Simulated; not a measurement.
Starting structure for a constructed model of the (000-1) surface of 4H silicon carbide, C-terminated, (√3x√3)R30° Bi adatom at T4 (bottom of the slab: 3 H on 3 bottom sites).

```yaml
crystal:
  lattice:
    - [4.64113, 2.67956, 0.00000]
    - [-4.64113, 2.67956, 0.00000]
    - [0.00000, 0.00000, 28.00000]
  atoms:
    - { symbol: Si, position: [0.00000, 0.33333, 0.34272] }
    - { symbol: Si, position: [0.33333, 0.00000, 0.34272] }
    - { symbol: Si, position: [0.66667, 0.66667, 0.34272] }
    - { symbol: C, position: [0.00000, 0.00000, 0.36537] }
    - { symbol: C, position: [0.33333, 0.66667, 0.36537] }
    - { symbol: C, position: [0.66667, 0.33333, 0.36537] }
    - { symbol: Si, position: [0.00000, 0.00000, 0.43318] }
    - { symbol: Si, position: [0.33333, 0.66667, 0.43318] }
    - { symbol: Si, position: [0.66667, 0.33333, 0.43318] }
    - { symbol: C, position: [0.00000, 0.66667, 0.45558] }
    - { symbol: C, position: [0.33333, 0.33333, 0.45558] }
    - { symbol: C, position: [0.66667, 0.00000, 0.45558] }
    - { symbol: Si, position: [0.00000, 0.66667, 0.52360] }
    - { symbol: Si, position: [0.33333, 0.33333, 0.52360] }
    - { symbol: Si, position: [0.66667, 0.00000, 0.52360] }
    - { symbol: C, position: [0.00000, 0.00000, 0.54625] }
    - { symbol: C, position: [0.33333, 0.66667, 0.54625] }
    - { symbol: C, position: [0.66667, 0.33333, 0.54625] }
    - { symbol: Si, position: [0.00000, 0.00000, 0.61406] }
    - { symbol: Si, position: [0.33333, 0.66667, 0.61406] }
    - { symbol: Si, position: [0.66667, 0.33333, 0.61406] }
    - { symbol: C, position: [0.00000, 0.33333, 0.63646] }
    - { symbol: C, position: [0.33333, 0.00000, 0.63646] }
    - { symbol: C, position: [0.66667, 0.66667, 0.63646] }
    - { symbol: H, position: [0.00000, 0.33333, 0.28987] }
    - { symbol: H, position: [0.33333, 0.00000, 0.28987] }
    - { symbol: H, position: [0.66667, 0.66667, 0.28987] }
    - { symbol: Bi, position: [0.00000, 0.00000, 0.71013] }
```

Method: PBE (plane waves to 420 eV, PAW).

Slab: 28 atoms, 11.8 Å thick at the start with caps and adatoms (thin: gaps and levels are the slab's own); k 6x6x1, smearing 0.025 eV, dipole-corrected; 6 atoms held, the rest relaxed; held to the start's symmetry, so lower structures may exist; no spin, no spin-orbit, no U. Held atoms (counted from 1): 1, 2, 3, 4, 5, 6.

Task: Which atoms move most when this structure relaxes, how far, and what energy is gained?

Result: the energy falls by 1.17 eV. In PBE it is, or lies within 0.01 eV a 1x1 cell of, the lowest of the 2 structures of its composition computed so far; subsurface sites and larger cells were not tried. Moves over a fifth of the largest (Å, atoms counted from 1):

| atom | Δx | Δy | Δz |
|---|---|---|---|
| Bi28 | 0.00 | 0.00 | -0.32 |
| Si19 | 0.00 | 0.00 | -0.23 |
| Si20 | 0.00 | 0.00 | 0.15 |
| Si21 | 0.00 | 0.00 | 0.15 |
| C16 | 0.00 | 0.00 | -0.14 |
| C22 | 0.09 | -0.05 | 0.00 |
| C23 | -0.09 | -0.05 | 0.00 |
| C24 | 0.00 | 0.10 | 0.00 |
| C17 | 0.00 | 0.00 | 0.07 |
| C18 | 0.00 | 0.00 | 0.07 |

Path of the relaxation:

| step | E − E_final (eV) |
|---|---|
| 1 | 1.168 |
| 2 | 0.292 |
| 3 | 0.020 |
| 4 | 0.001 |
| 5 | 0.000 |
| 6 | 0.000 |
